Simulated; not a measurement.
**A computed series for SnTe: pressure series**

Base system: SnTe in the rock salt structure (space group Fm-3m, No. 225; a = 6.4093 Å).

Cell and atoms are relaxed at each pressure.

Calculations: PBE (PAW, no SOC), earlier PAW set.

### Question
Without spin-orbit coupling, PBE gives only one of these a band gap. Which?
(A) pressure 15 GPa
(B) pressure 0.9 GPa
(C) pressure 30 GPa
(D) pressure −1 GPa

### Answer
D, pressure −1 GPa. Computed: pressure 30 GPa: zero; pressure 0.9 GPa: zero; pressure 15 GPa: zero; pressure −1 GPa: 0.12 eV

Spin-orbit coupling, missing from these runs, decides the gap here: rock salt SnTe has inverted bands at L, and the coupling opens a gap where they cross in a scalar run. The zero at 0.9 GPa therefore doesn't show that real SnTe is gapless there. Load acts through the strain it causes; cell and atoms are relaxed under it. Stability against distortions was not tested. No other phases were tried under pressure. The final runs are not spin-polarised. The zero or small gap of SnTe can change with the level of theory.
